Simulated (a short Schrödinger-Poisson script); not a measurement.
# MOS inversion layer, ZrO2 on p-type Si(100)

Structure: MOS inversion layer, ZrO2 on p-type Si(100), at 300 K.

```
layer  material  thickness (nm)  Na (cm⁻³)
-----  --------  --------------  ---------
1          ZrO2             7.5          -
2            Si            1100     3.5e16
```

Constants are typed, rounded textbook-type inputs, not results; the design itself was drawn at random and stands for no fabricated device. ZrO2: permittivity 25, conduction-band edge (eV) 1.45, gap (eV) 5.7, electron mass (mₑ) 0.3. Si: permittivity 11.7, conduction-band edge (eV) 0, gap (eV) 1.124, Nv at 300 K (cm⁻³) 3.1e19.

Channel valleys (confinement mass, in-plane density-of-states mass, number): Δ2 0.916, 0.19, 2; Δ4 0.19, 0.417, 4. At the gate the conduction-band edge of layer 1 lies 2.03 eV − eVg above the Fermi level of the channel; the field vanishes at the back. Gaps are held at their typed values at every temperature. Mesh 0.03 nm at interfaces.

Solved with a short Schrödinger-Poisson script written for these runs: 1D Poisson equation in equilibrium, electrons quantum, Hartree (BenDaniel-Duke, 12 states a valley, the channel's in-plane mass for all, wave functions ending at the dielectric), parabolic valleys, classical holes, full ionisation, no traps, pinning or gate leakage.

```csv
Vg (V),electrons (cm⁻²),C (μF/cm²),Δ2 E0 (meV),Δ2 E1 (meV),Δ4 E0 (meV),Δ4 E1 (meV)
0.35,2.00e8,0.0658,293.2,317.9,316.0,357.2
0.45,7.66e9,0.103,197.5,223.6,221.5,264.8
0.55,1.70e11,0.662,114.5,143.6,141.5,188.0
0.65,8.03e11,1.33,68.1,104.9,102.5,154.5
0.75,1.74e12,1.65,41.6,87.1,84.5,141.6
0.85,2.83e12,1.83,23.3,76.9,74.1,135.3
0.95,4.01e12,1.95,9.2,70.0,67.1,131.6
1.05,5.25e12,2.03,-2.7,64.8,61.9,129.1
1.15,6.54e12,2.08,-13.0,60.7,57.7,127.3
1.25,7.85e12,2.13,-22.4,57.2,54.2,125.9
1.35,9.19e12,2.16,-31.2,54.1,51.1,124.7
```

Subbands count from the Fermi level.
